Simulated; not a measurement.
For ZrH$_{2}$ (I4/mmm), PBEsol, DFPT electron-phonon coupling, linearised Boltzmann equation gives a transport coupling λ_tr = 0.195 and a Drude plasma energy ħω_p = 3.93 eV along z (a = (-1.76, 1.76, 2.16) Å; b = (1.76, -1.76, 2.16) Å; c = (1.76, 1.76, -2.16) Å).

Task: Estimate the resistivity at 300 K from the high-temperature formula ρ = 2π λ_tr k_B T / (ħ ε₀ ω_p²), and say how the full Boltzmann solution compares.

Result: The scattering rate is 1/τ = 2π λ_tr k_B T/ħ = 4.81e13 s⁻¹ and ω_p = 5.97e15 s⁻¹, so ρ ≈ 15.2 μΩ·cm. The Boltzmann solution gives 11.7 μΩ·cm, 0.77 times the estimate; it lies lower because k_BT is not large against the phonon energies and the solution lets the distribution adjust.

A metal at this level (no band gap). Only scattering by harmonic phonons is included (no impurities, grain boundaries, electron-electron scattering or thermal expansion). Spin-orbit coupling is left out. Halving the electron mesh (32x32x32) moves the resistivity by up to 7 % at 300 K, the coupling by up to 2 %. Smearing 0.20 eV; phonons on a 6x6x6 q mesh, which this run doesn't test.

Formula and space group known from diffraction (Crystallography Open Database), not checked to be the room-temperature form: ZrH2 (I4/mmm).
